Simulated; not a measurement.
Step 4 of a relaxation of a melt-quenched model of amorphous In24O37Mg. It is a model cell: composition and starting density were chosen by hand, and all elements were melted together.

```
In24MgO37
1.0
    9.55455     0.05463    -0.13033
    0.05463     9.59070     0.12378
   -0.13033     0.12378     9.53468
In O Mg
24 37 1
Direct
  0.17881   0.12125   0.78316
  0.61517   0.90224   0.96616
  0.80551   0.45276   0.73098
  0.76836   0.97868   0.31179
  0.55490   0.26226   0.34453
  0.71494   0.21613   0.94388
  0.08692   0.51247   0.58133
  0.30757   0.79291   0.04804
  0.27098   0.77535   0.72821
  0.59312   0.50877   0.08516
  0.18263   0.49252   0.91572
  0.21860   0.19913   0.41124
  0.38945   0.16656   0.04990
  0.94024   0.34422   0.21528
  0.88717   0.19617   0.54254
  0.90235   0.86411   0.69311
  0.91349   0.66837   0.08820
  0.45673   0.40927   0.71189
  0.70150   0.57694   0.41883
  0.29489   0.50594   0.25473
  0.53646   0.06605   0.65583
  0.10317   0.85944   0.38318
  0.99892   0.04915   0.05965
  0.45215   0.87579   0.34115
  0.07403   0.50947   0.11302
  0.97353   0.84811   0.20102
  0.34391   0.26820   0.24529
  0.70690   0.69693   0.00090
  0.87303   0.45439   0.51272
  0.53572   0.10366   0.88289
  0.30059   0.29727   0.87103
  0.58237   0.27795   0.11318
  0.04834   0.15583   0.26128
  0.67544   0.90113   0.73354
  0.27263   0.98654   0.39934
  0.09505   0.74427   0.57550
  0.46170   0.93806   0.12570
  0.74391   0.23019   0.70166
  0.59981   0.55662   0.61761
  0.28235   0.73390   0.27582
  0.44314   0.25627   0.55736
  0.09933   0.21302   0.59228
  0.98592   0.01488   0.82388
  0.36890   0.55436   0.05331
  0.02311   0.42914   0.77542
  0.28477   0.55151   0.70218
  0.91351   0.96882   0.48902
  0.32336   0.98425   0.68829
  0.21475   0.03312   0.00188
  0.14744   0.72561   0.91227
  0.52555   0.48865   0.31117
  0.84138   0.66839   0.74531
  0.57518   0.04341   0.42452
  0.62870   0.43262   0.87302
  0.65817   0.78287   0.35074
  0.77940   0.21839   0.34639
  0.45362   0.76801   0.86862
  0.91629   0.25933   0.01009
  0.76938   0.01451   0.08569
  0.79896   0.51802   0.21363
  0.15746   0.42738   0.39788
  0.62710   0.69357   0.76685
```

Level of theory: PBE, scalar-relativistic without spin-orbit coupling (plane waves to 420 eV, PAW). Sampling: the zone centre alone; Fermi-Dirac width 0.02 eV; no spin polarisation.

### Question
List the forces that the calculation returns.

### Answer

```
atom     Fx     Fy     Fz
----  -----  -----  -----
In1    0.01   0.03   0.00
In2    0.03  -0.09  -0.11
In3    0.10   0.13  -0.11
In4    0.00  -0.04  -0.03
In5   -0.04   0.00   0.00
In6    0.02  -0.02  -0.01
In7    0.00   0.04   0.04
In8   -0.03   0.05   0.03
In9   -0.03   0.02  -0.07
In10   0.00   0.03  -0.04
In11  -0.02  -0.02  -0.05
In12  -0.02  -0.02  -0.04
In13   0.01   0.01   0.00
In14   0.02  -0.01   0.03
In15   0.02   0.04   0.02
In16  -0.15  -0.14  -0.02
In17   0.00   0.00  -0.06
In18  -0.11  -0.04   0.01
In19   0.01  -0.01  -0.01
In20   0.01   0.02   0.00
In21  -0.04  -0.05   0.00
In22   0.01  -0.02   0.00
In23   0.01  -0.02  -0.03
In24   0.02   0.01  -0.01
O25   -0.04   0.01   0.02
O26    0.01   0.01   0.03
O27    0.00  -0.02   0.01
O28    0.01  -0.10   0.13
O29   -0.05  -0.02  -0.01
O30   -0.02   0.05   0.03
O31    0.02  -0.01  -0.01
O32    0.01  -0.01   0.01
O33    0.02  -0.02   0.03
O34    0.00   0.07  -0.13
O35   -0.01  -0.01  -0.01
O36    0.01  -0.01   0.00
O37    0.03   0.00   0.01
O38   -0.03  -0.01   0.02
O39   -0.10  -0.13  -0.12
O40    0.02   0.00   0.00
O41    0.02  -0.03  -0.04
O42    0.00   0.00  -0.02
O43   -0.03   0.01   0.00
O44    0.06   0.01   0.01
O45   -0.01  -0.02  -0.01
O46    0.15   0.02   0.02
O47    0.00   0.05  -0.04
O48    0.00  -0.01   0.00
O49    0.01  -0.02   0.02
O50   -0.10   0.00   0.00
O51    0.00   0.01   0.04
O52   -0.24   0.00   0.16
O53    0.01   0.01  -0.01
O54   -0.02   0.00   0.00
O55   -0.03   0.00  -0.02
O56    0.03  -0.01   0.04
O57    0.01  -0.07  -0.09
O58   -0.01   0.01   0.00
O59   -0.01   0.02   0.02
O60   -0.05   0.00   0.01
O61   -0.01  -0.07   0.01
Mg62   0.49   0.38   0.33
```
(forces in eV/Å)
